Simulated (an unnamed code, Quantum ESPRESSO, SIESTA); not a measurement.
**Code comparison for CsLaMg6 (P1, 8 atoms in the cell)**

Self-consistent single point, at a second geometry (atoms moved at random). First geometry:

```
CsLaMg6
1.0
    5.00070     0.00000     0.00000
    0.00000     3.92493     6.64447
    0.00000    -3.92493     6.64447
Cs La Mg
1 1 6
Direct
  0.50000   0.28757   0.28757
  0.50000   0.88735   0.88735
  0.50000   0.38904   0.77944
  0.50000   0.77944   0.38904
  0.00000   0.25328   0.65608
  0.00000   0.65608   0.25328
  0.00000   0.68922   0.68922
  0.00000   0.07654   0.07654
```

Second geometry:
```xyz
8
Lattice="5.0007 0.0000 0.0000 0.0000 3.9249 6.6445 0.0000 -3.9249 6.6445" Properties=species:S:1:pos:R:3 pbc="T T T"
Cs     2.4843     0.0268     3.7951
La     2.4690     0.0708    11.7877
Mg     2.5060    -1.5987     7.6862
Mg     2.5278     1.5334     7.8144
Mg    -0.0056    -1.5900     6.0884
Mg    -0.0368     1.5511     6.1042
Mg     0.0406     0.0111     9.1551
Mg     0.0161    -0.0044     0.9708
```

Shared settings, as the unnamed code writes them: kpoints.mp_grid.grid = 3 3 3; scf.occupations.method = fermi_dirac; scf.occupations.width = 0.0073 Ry. Potentials and cutoffs stand in the table.

```
code                                                                                                                                      model  ΔF from the first geometry (meV/atom)  pressure (GPa)  largest force (eV/Å)       cutoff
----------------  -----------------------------------------------------------------------------------------------------------------------------  -------------------------------------  --------------  --------------------  -----------
Quantum ESPRESSO                                                                           PBEsol, GBRV 1.5 ultrasoft (PBESOL) pseudopotentials                                    6.8           -0.61                 0.370        40 Ry
unnamed                                                                                                         PBEsol, PAW files made with PBE                                    6.9           -0.61                 0.369      30.9 Ry
SIESTA            GGA PBEsol, numerical atomic orbitals TZP, PseudoDojo PBEsol standard norm-conserving potentials (rewritten from UPF to PSML)                                   10.7           -0.14                 0.597  grid 400 Ry
```

Size of the force on each atom (eV/Å): Sizes of forces hide their directions.

| code | Cs1 | La2 | Mg3 | Mg4 | Mg5 | Mg6 | Mg7 | Mg8 |
|---|---|---|---|---|---|---|---|---|
| Quantum ESPRESSO | 0.127 | 0.287 | 0.291 | 0.121 | 0.370 | 0.282 | 0.136 | 0.147 |
| unnamed code | 0.128 | 0.287 | 0.292 | 0.122 | 0.369 | 0.282 | 0.136 | 0.147 |
| SIESTA | 0.237 | 0.355 | 0.406 | 0.160 | 0.597 | 0.463 | 0.140 | 0.322 |

The spread over the programs that give each value: ΔF from the first geometry within 3.9 meV/atom; pressure within 0.47 GPa; largest force within 0.228 eV/Å.

SIESTA uses small atom-centred bases, whose incompleteness enters pressures, forces and empty levels differently from a plane-wave cutoff. The unnamed code's pressure is given at a fixed set of plane waves, as the other plane-wave codes print theirs. In the force vectors, SIESTA (by 0.228) lies more than 0.08 eV/Å from the median of the plane-wave programs.

The shared mesh is coarse (it stands for a supercell whose shortest vector is 15 Å), so the values are not converged in it.

The starting cell comes from a database of computed structures (which also holds hypothetical and non-ambient phases and stackings), without a prior relaxation at this level. For this run, on top of that: atoms moved at random.

Left out of this page: CP2K (unsound by tests on forces, stress, charge or solver warnings).

Keys are those of the unnamed code.
